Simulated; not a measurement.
Cell and atoms of amorphous carbon (C64):

```xyz
64
Lattice="8.2606 0.0000 0.0000 0.0000 8.2606 0.0000 0.0000 0.0000 8.2606" Properties=species:S:1:pos:R:3 pbc="T T T"
C      5.9552     6.1234     3.3063
C      7.6630     4.0778     5.4091
C      1.4304     0.3258     7.9268
C      7.8475     4.6628     4.0693
C      2.7072     5.1567     6.2759
C      2.2635     0.7664     4.1015
C      3.4894     1.7251     7.1670
C      5.9413     6.1261     8.0076
C      0.7120     5.3958     1.4358
C      4.0554     7.4845     3.4585
C      6.6895     2.5410     0.4062
C      3.1947     0.2617     3.1631
C      0.4520     3.8803     3.2913
C      0.7994     2.7720     4.0665
C      1.7719     1.9841     3.5220
C      4.9344     8.2138     0.8634
C      0.3193     0.6161     5.4014
C      5.6670     1.5288     4.0744
C      2.3150     3.7405     8.2066
C      8.1773     7.4991     1.3295
C      5.6553     4.1546     1.6791
C      5.3541     4.7717     2.8718
C      7.6481     8.1639     4.6739
C      6.0546     4.8202     0.4879
C      5.1468     5.7797     4.5734
C      3.1087     3.0668     7.2149
C      4.6534     1.3364     6.4326
C      5.9534     2.7464     1.6373
C      5.3823     7.4653     7.9843
C      3.4965     3.9352     6.1342
C      5.9305     0.2866     1.9745
C      7.3133     0.3171     1.2972
C      2.2981     2.1744     2.1656
C      2.0585     5.0815     7.6405
C      0.0165     6.8817     4.3876
C      1.3668     6.8726     4.8214
C      1.5912     0.0392     5.0688
C      1.9163     3.2914     1.3101
C      5.8757     6.3388     5.6609
C      1.3685     6.0068     0.2564
C      1.0034     4.1477     1.9919
C      2.6080     6.1064     5.1467
C      3.8011     6.4823     4.4194
C      3.1736     1.0783     2.0028
C      4.3640     3.4396     5.0935
C      0.2372     1.7864     6.2338
C      5.7850     7.7331     5.6341
C      5.3261     0.0633     6.7823
C      3.6906     0.4735     0.8164
C      7.5028     5.9659     3.4623
C      0.9952     7.3791     0.3420
C      6.3427     5.6683     6.7246
C      8.1161     6.2616     2.0823
C      2.7825     0.6805     7.9250
C      5.5669     7.5745     3.1271
C      4.9190     4.3904     4.1463
C      5.7704     1.7048     2.6374
C      6.1405     0.1179     4.3619
C      0.3036     1.2815     7.5937
C      7.5280     1.3814     0.3148
C      6.6876     3.7910     7.9109
C      0.1485     2.8612     5.3640
C      4.9410     2.1184     5.1912
C      6.9314     4.3777     6.6093
```

Computed with PBE-D3(BJ), scalar-relativistic without spin-orbit coupling (plane waves to 420 eV, PAW).

The cell was made by melting and quenching with the CHGNet potential and then relaxed with DFT. The hot cell started wider than the set density and was brought back towards it in steps. It is the lowest in DFT energy of 2 quenches. It is a model cell: composition and starting density were chosen by hand, and all elements were melted together. The geometry includes D3(BJ) dispersion. Its density started from a set value of 2.36 and ended at 2.26 g/cm³. The quench (nominally 410 K/ps over its main leg) was far faster than any real one, so the model tends to hold more defects than a real film. One small periodic cell is one sample of the glass; other quenches scatter about these values. The volume was free in the relaxation, at fixed shape. Stress components on the final sampling reach 7.1 GPa. On a 2×2×2 Γ-centred mesh force components of up to 0.48 eV/Å stay, since the relaxation ran on one k-point at (1/4, 1/4, 1/4).

Neighbours within C-C 1.74 Å count as bonded.

Q: Give the coordination numbers, mean bond lengths and angles.

A: 
The mean coordination of C comes out as 3.09 (58 with 3, 6 with 4) and the mean C-C bond is 1.454 Å (spread 0.051 Å, 99 counted). The bond angle at C is mean 117.8°, spread 11.8°.

Q: Which atoms depart from the most common coordination of their element?

A: C1 has 4 (C55 1.51 Å, C22 1.54 Å, C25 1.54 Å, C50 1.56 Å); C25 has 4 (C39 1.42 Å, C56 1.47 Å, C43 1.53 Å, C1 1.54 Å); C31 has 4 (C16 1.53 Å, C32 1.54 Å, C55 1.55 Å, C57 1.57 Å); C50 has 4 (C4 1.48 Å, C35 1.51 Å, C53 1.54 Å, C1 1.56 Å); C55 has 4 (C1 1.51 Å, C10 1.55 Å, C31 1.55 Å, C58 1.58 Å); C58 has 4 (C47 1.47 Å, C18 1.52 Å, C23 1.55 Å, C55 1.58 Å).
